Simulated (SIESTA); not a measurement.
Worked example: relaxation of cell and atoms of Rb₃Cd (Pm-3m, 4 atoms in the cell) in SIESTA.

Method of the run: SIESTA with GGA PBEsol, numerical atomic orbitals DZP, PseudoDojo PBEsol standard norm-conserving potentials (rewritten from UPF to PSML).

```
Rb3Cd
1.0
    6.43244     0.00000     0.00000
    0.00000     6.43244     0.00000
    0.00000     0.00000     6.43244
Rb Cd
3 1
Cartesian
  0.00000   3.21622   3.21622
  3.21622   0.00000   3.21622
  3.21622   3.21622   0.00000
  0.00000   0.00000   0.00000
```

Reference input (self-consistent single point, DFT, GGA PBEsol, numerical atomic orbitals DZP, PseudoDojo PBEsol standard norm-conserving potentials (rewritten from UPF to PSML)): XC.functional = GGA; XC.authors = PBEsol; potentials = PseudoDojo PBEsol standard; PAO.BasisSize = DZP; PAO.EnergyShift = 0.01 Ry; MeshCutoff = 300 Ry; kgrid.MonkhorstPack = 4 4 4; OccupationFunction = FD; ElectronicTemperature = 1160.45 K; MaxSCFIterations = 150; SCF.Mixer.Method = Broyden; SCF.Mixer.Weight = 0.2. This run's input differs from it in these lines:

```diff
@@ -43,2 +43,7 @@
 Diag.ParallelOverK           true
+MD.TypeOfRun                 FIRE
+MD.Steps                     40
+MD.MaxForceTol               0.02 eV/Ang
+MD.VariableCell              true
+MD.MaxStressTol              0.05 GPa
 WriteForces                  true
```

Log, with long lists cut:

```
        iscf     Eharris(eV)        E_KS(eV)     FreeEng(eV)     dDmax    Ef(eV) dHmax(eV)
   scf:    1    -6966.040613    -6968.684080    -6968.802915  0.470240 -2.285631  9.804056
   scf:    2    -6970.622473    -6969.748534    -6969.870709  0.194326 -2.371378  5.015443
   scf:    3    -6970.430452    -6970.168963    -6970.292583  0.200333 -2.467410  0.774231
   scf:    4    -6970.208200    -6970.195535    -6970.318835  0.057930 -2.510216  0.483131
   scf:    5    -6970.192709    -6970.197283    -6970.320295  0.037476 -2.514445  0.440068
   [... 9 lines left out ...]
   scf:   15    -6970.199670    -6970.199670    -6970.323110  0.000020 -2.527646  0.000277
   scf:   16    -6970.199670    -6970.199670    -6970.323111  0.000015 -2.527675  0.000220
   scf:   17    -6970.199670    -6970.199670    -6970.323111  0.000012 -2.527698  0.000175
   scf:   18    -6970.199670    -6970.199670    -6970.323111  0.000009 -2.527716  0.000140
SCF Convergence by DM+H criterion
max |DM_out - DM_in|         :     0.0000091347
max |H_out - H_in|      (eV) :     0.0001395056
SCF cycle converged after 18 iterations

Using DM_out to compute the final energy and forces

siesta: E_KS(eV) =            -6970.1997

siesta: E_KS - E_eggbox =     -6970.1997

siesta: Atomic forces (eV/Ang):
     1    0.000000   -0.000000   -0.000000
     2   -0.000000   -0.000000   -0.000000
     3   -0.000000    0.000000    0.000000
     4    0.000000   -0.000000    0.000000
   Tot    0.000000   -0.000000    0.000000
   Max    0.000000
   Res    0.000000    sqrt( Sum f_i^2 / 3N )
   Max    0.000000    constrained

Stress tensor Voigt[x,y,z,yz,xz,xy] (kbar):        0.51        0.51        0.51       -0.00        0.00        0.00
(Free)E + p*V (eV/cell)    -6970.4079
   [... lines left out ...]
siesta: Pressure (static):         -0.51020313  kBar
siesta: Pressure (total):         -0.51020313  kBar
No target stress found, assuming hydrostatic MD.TargetPressure.
Target stress (kBar)
outcell: Cell volume (Ang**3)        :    266.1224
        iscf     Eharris(eV)        E_KS(eV)     FreeEng(eV)     dDmax    Ef(eV) dHmax(eV)
siesta: Pressure (static):         -0.50237556  kBar
siesta: Pressure (total):         -0.50237556  kBar
outcell: Cell volume (Ang**3)        :    266.0392
        iscf     Eharris(eV)        E_KS(eV)     FreeEng(eV)     dDmax    Ef(eV) dHmax(eV)
   [... lines left out ...]
siesta:     0.000308    0.000000    0.000000
siesta:     0.000000    0.000308   -0.000000
siesta:     0.000000   -0.000000    0.000308

siesta: Cell volume =        266.039240 Ang**3

siesta: Pressure (static):
siesta:                Solid            Molecule  Units
siesta:          -0.00000335         -0.00000335  Ry/Bohr**3
siesta:          -0.00030790         -0.00030790  eV/Ang**3
siesta:          -0.49330425         -0.49330425  kBar
```

The run converged by its own criteria, but only just: the starting pressure was already close to the stress tolerance of 0.05 GPa, and the run stopped as soon as it fell below it. In so soft a metal this tolerance is loose. The final cell is still stretched and lies close to the starting one, so its lattice constant isn't the equilibrium value at this level; a tighter MD.MaxStressTol would let the cell shrink further.

Summary of the result:
- Free energy E − TS: -6970.3231 eV
- Fermi level (on the code's own zero): -2.53 eV
- Pressure: -0.05 GPa
- Final cell: a = 6.4315 Å, b = 6.4315 Å, c = 6.4315 Å, α = 90.00°, β = 90.00°, γ = 90.00°
- Final volume per atom: 66.51 Å³
- Relaxation steps: 3

The starting cell comes from a database of computed structures (which also holds hypothetical and non-ambient phases and stackings), without a prior relaxation at this level. Its lattice was rescaled by a random factor within 2.5 % of one. Values carry the incompleteness of an atom-centred basis.

Cost on one core of a shared machine: roughly 80 s.
